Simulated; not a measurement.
## A computed series for NaCl: response to strain

The parent structure is NaCl in the rock salt structure (space group Fm-3m, No. 225; a = 5.6955 Å). Axes: x, y, z lie along the cube axes.

Strains are applied to the cell and any free atomic positions relax.

The values are results of Kohn–Sham DFT with the PBE functional, run with PAW and 420 eV plane waves, scalar-relativistic without spin-orbit coupling, not measurements.

Notes on the quantities. energy relative to the base: free energy F; pressure: mean of the normal stresses, compression positive.

| case | band gap | energy relative to the base | shortest interatomic distance | pressure |
|---|---|---|---|---|
| base | 5.00 eV | 0 meV/atom | 2.848 Å | 0.00 GPa |
| uniaxial strain ε_zz = −3.00 % | 5.10 eV | +3.5 meV/atom | 2.762 Å | 0.84 GPa |
| uniaxial strain ε_zz = −2.00 % | 5.07 eV | +1.5 meV/atom | 2.791 Å | 0.53 GPa |
| uniaxial strain ε_zz = −1.50 % | 5.05 eV | +0.8 meV/atom | 2.805 Å | (withheld) |
| uniaxial strain ε_zz = −1.00 % | 5.03 eV | +0.4 meV/atom | 2.819 Å | 0.25 GPa |
| uniaxial strain ε_zz = +0.50 % | 4.98 eV | +0.1 meV/atom | 2.848 Å | (withheld) |
| uniaxial strain ε_zz = +1.00 % | 4.95 eV | +0.3 meV/atom | 2.848 Å | -0.22 GPa |
| uniaxial strain ε_zz = +2.00 % | 4.91 eV | +1.2 meV/atom | 2.848 Å | -0.42 GPa |
| uniaxial strain ε_zz = +2.50 % | 4.89 eV | +1.9 meV/atom | 2.848 Å | -0.51 GPa |
| uniaxial strain ε_zz = +3.00 % | 4.87 eV | +2.7 meV/atom | 2.848 Å | -0.60 GPa |

Q: What belongs in the blanks?

A: 
- uniaxial strain ε_zz = −1.50 %, pressure: 0.39 GPa
- uniaxial strain ε_zz = +0.50 %, pressure: -0.11 GPa

No phonon test of stability was made.
